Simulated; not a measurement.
(Al,Ga,In)As: Al₂Ga₃In₃As₈

A 16-atom cell of (Al,Ga,In)As started in the zinc blende structure, site fractions Al 0.250, Ga 0.375, In 0.375, short-range order -0.27 among the nearest mixed sites of the first mixed sublattice (0 is random, a negative value favours unlike neighbours), space group F222 at the end, an ordered arrangement that its symmetry holds.

The mixing enthalpy is taken against the end members in the zinc blende type, relaxed in the same cell and mesh.

Methods: PBE (plane waves to 420 eV, PAW); HSE06 (plane waves to 420 eV, PAW). Geometries and values that name no level are of the first. No spin–orbit coupling; PBE gaps are too small against experiment. Its k-point mesh 4×4×4, Fermi–Dirac width 0.01 eV. HSE06 ran on meshes of its own (3×3×3); its edges and gaps are taken over the mesh and over extra points off it, mostly where PBE has its edges.

| Quantity | Result |
|---|---|
| volume per atom | 25.75 Å³ |
| As–In bonds (within 1.22 times the sum of covalent radii) | 2.639 Å on average, from 2.632 to 2.654 (12) |
| As–Ga bonds (within 1.22 times the sum of covalent radii) | 2.518 Å on average, from 2.494 to 2.531 (12) |
| Al–As bonds (within 1.22 times the sum of covalent radii) | 2.499 Å on average, from 2.482 to 2.516 (8) |
| mixing enthalpy per site of the mixed sublattice | 44 meV |
| departure of the mean lattice parameter from Vegard's line | under 0.15 %, inside the noise of the relaxations |
| PBE gap over the mesh and listed points off it | 0.07 eV |
| HSE06 gap (3×3×3 mesh) | 0.82 eV |

```
CELL_PARAMETERS angstrom
      0.00000     5.89943     5.91425
      5.90325     0.00000     5.91425
      5.90325     5.89943     0.00000
ATOMIC_POSITIONS crystal
  In 0.00000 0.00000 0.00000
  In 0.00004 0.00004 0.49996
  Al 0.99953 0.50047 0.99953
  Ga 0.99997 0.50003 0.50003
  Ga 0.50003 0.99997 0.99997
  Al 0.50047 0.99953 0.50047
  In 0.49996 0.49996 0.00004
  Ga 0.50000 0.50000 0.50000
  As 0.13463 0.13670 0.11424
  As 0.13670 0.13463 0.61442
  As 0.11424 0.61442 0.13463
  As 0.12908 0.61086 0.63078
  As 0.61442 0.11424 0.13670
  As 0.61086 0.12908 0.62928
  As 0.63078 0.62928 0.12908
  As 0.62928 0.63078 0.61086
```
